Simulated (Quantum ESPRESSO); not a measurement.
A working Quantum ESPRESSO input for Sb₂S₃ (Pnma, 20 atoms in the cell) (DFT, PBE, plane waves, GBRV 1.5 ultrasoft (PBE) pseudopotentials):

```fortran
&control
 calculation = 'scf'
 outdir = './out'
 pseudo_dir = './'
 tprnfor = .true.
 tstress = .true.
/
&system
 ibrav = 8
 celldm(1) = 21.7749683142
 celldm(2) = 0.325821281376
 celldm(3) = 0.963307149632
 nat = 20
 ntyp = 2
 ecutwfc = 40
 ecutrho = 200
 occupations = 'smearing'
 smearing = 'gaussian'
 degauss = 0.0036749
/
&electrons
 conv_thr = 1e-10
 mixing_beta = 0.7
/
ATOMIC_SPECIES
Sb   121.7600  sb_pbe_v1.4.uspp.F.UPF
S     32.0600  s_pbe_v1.4.uspp.F.UPF
ATOMIC_POSITIONS crystal
Sb    0.8573500000    0.7500000000    0.4655800000
Sb    0.1426500000    0.2500000000    0.5344200000
Sb    0.6426500000    0.2500000000    0.9655800000
Sb    0.3573500000    0.7500000000    0.0344200000
Sb    0.9669400000    0.2500000000    0.1730800000
Sb    0.0330600000    0.7500000000    0.8269200000
Sb    0.5330600000    0.7500000000    0.6730800000
Sb    0.4669400000    0.2500000000    0.3269200000
S     0.8759300000    0.7500000000    0.0614700000
S     0.1240700000    0.2500000000    0.9385300000
S     0.6240700000    0.2500000000    0.5614700000
S     0.3759300000    0.7500000000    0.4385300000
S     0.0485400000    0.7500000000    0.3792300000
S     0.9514600000    0.2500000000    0.6207700000
S     0.4514600000    0.2500000000    0.8792300000
S     0.5485400000    0.7500000000    0.1207700000
S     0.3002500000    0.2500000000    0.1885500000
S     0.6997500000    0.7500000000    0.8114500000
S     0.1997500000    0.7500000000    0.6885500000
S     0.8002500000    0.2500000000    0.3114500000
K_POINTS automatic
2 4 2  0 0 0
```

The run converged in 14 iterations: free energy E − TS -24069.7667 eV; top of the valence band (on the code's own zero) 7.60 eV; gap on the k-point mesh 1.29 eV; pressure 6.87 GPa; largest force (vector length) 1.035 eV/Å. Each of these slips is then made, one at a time:

(1)
```diff
  degauss = 0.0036749
-/
 &electrons
```

(2)
```diff
-ATOMIC_POSITIONS crystal
+ATOMIC_POSITIONS cartesian
```

Task: What happens in each case?

Result: 
(1) A namelist without its closing slash. The program stopped before any SCF iteration.
```
Error in routine  read_namelists (1):
bad line in namelist &system: "&electrons" (error could be in the previous line)
```

(2) A value that the program does not know. The program stopped before any SCF iteration.
```
Error in routine read_cards (1):
unknown option for ATOMIC_POSITION: ATOMIC_POSITIONS CARTESIAN
```

The starting cell comes from a database of computed structures (which also holds hypothetical and non-ambient phases and stackings), without a prior relaxation at this level. Its lattice was rescaled by a random factor within 2.5 % of one. Spin-orbit coupling is off. In the base run, with a pressure of about 7 GPa the cell is away from its equilibrium volume at this level. In the base run, forces exceed 1 eV/Å.

Left out of this page: 2 runs of the series stopped by limits of time or memory; 2 runs of the series outside the window shown, repeating another row's setting, or not comparable.
